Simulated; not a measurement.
```
CELL_PARAMETERS angstrom
      0.00032    -5.05678    -5.68153
     -0.00032     5.05678    -5.68153
      5.83765    -5.05714     0.00000
ATOMIC_POSITIONS crystal
  W  0.87541 0.12537 0.75013
  W  0.75054 0.25121 0.50019
  W  0.49879 0.99946 0.50019
  W  0.87470 0.62460 0.24981
  W  0.62520 0.37556 0.24992
  W  0.37444 0.12480 0.24992
  W  0.74990 0.74935 0.99958
  W  0.50012 0.49984 0.99999
  W  0.25016 0.24988 0.99999
  W  0.00065 0.00010 0.99958
  W  0.62463 0.87459 0.75013
  W  0.37496 0.62499 0.75030
  W  0.12501 0.37504 0.75030
  W  0.24988 0.75004 0.50010
  W  0.99996 0.50012 0.50010
  W  0.12540 0.87530 0.24981
  C  0.54208 0.20792 0.99984
  C  0.41743 0.33257 0.74924
  C  0.16707 0.08297 0.74998
  C  0.54172 0.70914 0.50005
  C  0.29228 0.45772 0.49972
  C  0.04086 0.20828 0.50005
  C  0.41674 0.83415 0.25002
  C  0.16640 0.58360 0.25021
  C  0.91585 0.33326 0.25002
  N  0.66682 0.08318 0.25029
  C  0.29208 0.95803 0.00006
  C  0.04103 0.70897 0.00064
  C  0.79197 0.45792 0.00006
  C  0.91627 0.83373 0.75017
  C  0.66703 0.58293 0.74998
  N  0.79130 0.95870 0.49964
```

The mixing enthalpy is taken against the end members in the WC type type (which need not be the stable form of every end member), relaxed in the same cell and mesh.

Method: PBE (plane waves to 420 eV, PAW). No spin–orbit coupling; with elements this heavy it can move edges by tenths of an eV. Its k-point mesh 5×5×5, Fermi–Dirac width 0.05 eV.

Problem. Give the composition and order of this alloy cell, and its volume, bond lengths and mixing enthalpy.

Solution. A 32-atom cell of W(C,N) started in the WC type structure, site fractions C 0.875, N 0.125, short-range order 0.00 among the nearest mixed sites of the first mixed sublattice (0 is random, a negative value favours unlike neighbours), space group Cm at the end.
```
Item                                                                                                    Value
----------------------------------------------------------  -------------------------------------------------
volume per atom                                                                                      10.48 Å³
C–W bonds (within 1.22 times the sum of covalent radii)          2.203 Å on average, from 2.194 to 2.210 (84)
N–W bonds (within 1.22 times the sum of covalent radii)          2.209 Å on average, from 2.208 to 2.211 (12)
mixing enthalpy per site of the mixed sublattice                                                     -127 meV
departure of the mean lattice parameter from Vegard's line  under 0.15 %, inside the noise of the relaxations
```
